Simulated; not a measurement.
The parent structure is Ca in the fcc (Cu type) structure (space group Fm-3m, No. 225; a = 5.455 Å).

The change: Mg replaces 66.7 % of the Ca, ordered in a cell of 3 atoms (starting symmetry Immm) and fully relaxed.

The other end (x = 1) is Mg in the fcc (Cu type) structure (space group Fm-3m, No. 225; a model cell, its experimental status unchecked): 22.69 Å³/atom, gap zero; this end may not be an ambient phase.

Levels (PAW): PBEsol (420 eV, spin-orbit coupling left out); r2SCAN (500 eV, scalar-relativistic without spin-orbit coupling).

The geometry is relaxed with PBEsol.

| Item | Result |
|---|---|
| PBEsol pressure | 0.0 GPa |

With r2SCAN at the same geometry, the pressure goes from zero to 0.7 GPa.

Single points use the geometry relaxed with PBEsol. Their cutoffs differ, which shifts pressures a little. These are small ordered cells, not random alloys; other orderings at the same x differ. Whether these cells are dynamically stable was not tested. Under x(Mg) = 0.667, 3 atoms, Immm the cell changed shape so far that it is another structure. This is not the structure that Mg has at room temperature and ambient pressure.
